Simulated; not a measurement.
# (AlP)8/(ZnS)4 zinc blende (110) superlattice on AlP

A (110) superlattice of 8 layers of AlP and 4 of ZnS (both in the zinc blende type), in-plane lattice that of AlP; the cell holds Al8P8Zn4S4. Offsets are the edge of ZnS less that of AlP.

Methods: PBE (plane waves to 420 eV, PAW); HSE06 (plane waves to 420 eV, PAW). Geometries and values that name no level are of the first. No spin–orbit coupling; PBE gaps are too small against experiment. Its k-point mesh 6×5×1, Fermi–Dirac width 0.01 eV. HSE06 ran on meshes of its own (5×4×5); its edges and gaps are taken over the mesh and over extra points off it, mostly where PBE has its edges.

```
Item                                                                                             Result
----------------------------------------------------------------------  -------------------------------
period                                                                                          23.20 Å
in-plane lattice vector                                                                         3.895 Å
strain of bulk ZnS held on this lattice, in plane and along the normal  +1.19 and +1.17 %, then -0.79 %
PBE gap of the superlattice over the mesh and listed points off it                              1.83 eV
valence offset, ZnS less AlP (PBE)                                                             -0.55 eV
conduction offset, ZnS less AlP (PBE)                                                          -0.30 eV
valence offset, ZnS less AlP (HSE06 edges on the PBE line-up)                                  -0.80 eV
conduction offset, ZnS less AlP (HSE06 edges on the PBE line-up)                               -0.03 eV
```

```yaml
crystal:
  lattice:
    - [3.89517, 0.00000, 0.00000]
    - [0.00000, 5.50745, 0.00000]
    - [0.00000, 0.00000, 23.20256]
  atoms:
    - { symbol: Al, position: [0.00000, 0.99951, 0.00100] }
    - { symbol: P, position: [0.50000, 0.24402, 0.99977] }
    - { symbol: Al, position: [0.50000, 0.48903, 0.08386] }
    - { symbol: P, position: [0.00000, 0.73973, 0.08311] }
    - { symbol: Al, position: [0.00000, 0.99013, 0.16726] }
    - { symbol: P, position: [0.50000, 0.24019, 0.16791] }
    - { symbol: Al, position: [0.50000, 0.49013, 0.25176] }
    - { symbol: P, position: [0.00000, 0.74016, 0.25124] }
    - { symbol: Al, position: [0.00000, 0.99013, 0.33519] }
    - { symbol: P, position: [0.50000, 0.24016, 0.33571] }
    - { symbol: Al, position: [0.50000, 0.49013, 0.41969] }
    - { symbol: P, position: [0.00000, 0.74019, 0.41904] }
    - { symbol: Al, position: [0.00000, 0.98903, 0.50309] }
    - { symbol: P, position: [0.50000, 0.23973, 0.50385] }
    - { symbol: Al, position: [0.50000, 0.49951, 0.58596] }
    - { symbol: P, position: [0.00000, 0.74402, 0.58718] }
    - { symbol: Zn, position: [0.00000, 0.00551, 0.66698] }
    - { symbol: S, position: [0.50000, 0.26528, 0.66987] }
    - { symbol: Zn, position: [0.50000, 0.52556, 0.75221] }
    - { symbol: S, position: [0.00000, 0.77074, 0.75307] }
    - { symbol: Zn, position: [0.00000, 0.02556, 0.83474] }
    - { symbol: S, position: [0.50000, 0.27074, 0.83388] }
    - { symbol: Zn, position: [0.50000, 0.50551, 0.91997] }
    - { symbol: S, position: [0.00000, 0.76528, 0.91709] }
```
